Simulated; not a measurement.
Antifluorite Be2C was calculated with r²SCAN0 (PAW).

Run with plane-wave cutoff 600 eV, 10×10×10 k mesh, finite displacements, scalar-relativistic PAW data made under PBE.

Computed at the level's own relaxed cell.

```
CELL_PARAMETERS angstrom
      0.00000     2.15236     2.15236
      2.15236     0.00000     2.15236
      2.15236     2.15236     0.00000
ATOMIC_POSITIONS crystal
  Be 0.25000 0.25000 0.25000
  Be 0.75000 0.75000 0.75000
  C  0.00000 0.00000 0.00000
```

Harmonic phonon frequencies (cm⁻¹; i marks an imaginary mode; at Γ without the LO shift):

| q point | frequencies |
|---|---|
| Γ | 0 0 0 664 664 664 730 730 730 |
| X | 416 416 428 645 645 748 748 818 1004 |
| L | 447 447 629 629 643 687 687 833 840 |

No imaginary mode appears at these points.
